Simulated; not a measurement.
We look at the energy of one form of Mo over another. The value is E(A) − E(B), in meV per atom.

A: Mo (diamond, Fd-3m), 2 atoms in the cell; this is a structure built by hand that this text hasn't matched to a measured one; spin state with PBE: run without spin, k-point mesh 18×18×18 on the run's own vectors.
```xyz
2
Lattice="0.0000 2.8453 2.8453 2.8453 0.0000 2.8453 2.8453 2.8453 0.0000" Properties=species:S:1:pos:R:3 pbc="T T T"
Mo     0.0000     0.0000     0.0000
Mo     1.4226     1.4226     1.4226
```

B: Mo (bcc, Im-3m), 1 atom in the cell; spin state with PBE: run without spin, k-point mesh 26×26×26 on the run's own vectors.
```
CELL_PARAMETERS angstrom
     -1.58053     1.58053     1.58053
      1.58053    -1.58053     1.58053
      1.58053     1.58053    -1.58053
ATOMIC_POSITIONS crystal
  Mo 0.00000 0.00000 0.00000
```

Computed with an electronic-structure code (plane waves, PAW), the program's default PAW set, cutoff 420 eV, 500 eV for r2SCAN. The structures are at rest with PBE; other levels are single points on them. Neutral cells; Fermi-Dirac smearing of at most 0.10 eV in the solids, energies taken to zero width. The lattices are those relaxed with PBE, so at other levels the solids can be strained, which adds to the spread. A dispersion term (D3(BJ), or D4 for r2SCAN) was computed beside these levels and is taken off wherever the name lacks it. Nuclei at rest; no vibrational terms. No phonons were computed, so the higher form may be unstable once its symmetry is let go.

Task: Estimate the value that PBE returns for this input.

Result: 2234 meV/atom for A less B, so Mo (bcc, Im-3m) (B) lies lower.

Task: How does the value move with the functional?

Result: 
| Method | value (meV/atom) | less PBE |
|---|---|---|
| r2SCAN | 2350 | 116 |

The levels shown span 116 meV/atom, from PBE (2234) to r2SCAN (2350).

The program is a code for electronic structure.
